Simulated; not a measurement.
## Yb under a change: Hf on a Yb site, symmetric start

Base system: a 12-atom supercell of Yb in the fcc (Cu type) structure (space group Fm-3m, No. 225; a = 5.0668 Å) at its relaxed geometry.

Now apply this change: a neutral Hf on a Yb site, symmetric start, atoms relaxed at fixed cell.

Calculations: unnamed code, PBEsol, PAW, cutoff 420 eV, no SOC, earlier PAW set. k-mesh 6×4×6 (Γ-centred); smearing 0.05 eV (Fermi–Dirac).

```csv
quantity,base,changed,shift
pressure,0.0 GPa,-1.8 GPa,-1.8 GPa
largest displacement of a host atom from its site in the perfect cell,–,0.13 Å,–
```

The magnetic state is the one reached from the starting moments; the real material's order can differ, and small cells can't hold many antiferromagnetic ones. The state of the 4f shell was not checked for lower solutions. The cell is small, so the values are those of an ordered compound at a high defect concentration; dilute-limit values will differ. The defect started on the symmetric site and kept its symmetry, so it may sit on a saddle. Starting moments died away, wholly or in part, for Hf on a Yb site and the base; another magnetic solution may exist. Spin-polarised in the final run: Hf on a Yb site; the other runs are not. The defect cell is spin-polarised and ends with 0.0 μB.
